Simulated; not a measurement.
BAs under a change: biaxial strain +2.50 %, plane normal [111], relaxed out of plane

The reference is BAs in the zinc blende structure (space group F-43m, No. 216; a = 4.8093 Å). Axes: x, y, z lie along the cube axes.

The change: tensile biaxial strain of 2.50 % in the plane normal to [111], as in epitaxy on a mismatched substrate; the out-of-plane cell vector and the atoms relax.

The values are results of DFT with PBE, PAW potentials and a 420 eV plane-wave cutoff, scalar-relativistic without spin-orbit coupling, not measurements. k-mesh 12×12×12 (Γ-centred); smearing 0.05 eV (Fermi–Dirac).

The volume per atom goes up by 0.63 Å³ (13.90 Å³ → 14.53 Å³) and the space group changes from F-43m (No. 216) to R3m (No. 160). The energy increases by 18 meV/atom and the pressure (mean of the normal stresses, compression positive) goes from zero to -5.22 GPa. The band gap shrinks by 0.10 eV, from 1.21 eV to 1.11 eV and the gap character is indirect, Γ → F–Γ (18 % along). The hole mass is 0.12 mₑ out of plane, 0.47 mₑ in plane (at Γ) and the valence-band top at Γ (three highest levels, from the VBM) becomes 0.00, -0.17, -0.17 eV (base: 0.00, 0.00, 0.00 eV). The out-of-plane strain comes out as -0.50 % and the ratio −ε⊥/ε∥ is 0.20.

Final structure (turned so that z lies along the plane normal):

```xyz
2
Lattice="3.4857 0.0000 0.0000 1.7428 3.0187 0.0000 1.7428 -1.0062 2.7627" Properties=species:S:1:pos:R:3 pbc="T T T"
B      0.0000     0.0000    -0.0063
As     3.4857     0.0000     2.0783
```

Masses are band curvatures over ±0.01 Å⁻¹ around the edge. No phonon test of stability was made. Labels are those of the standard path for the cell's own space group.
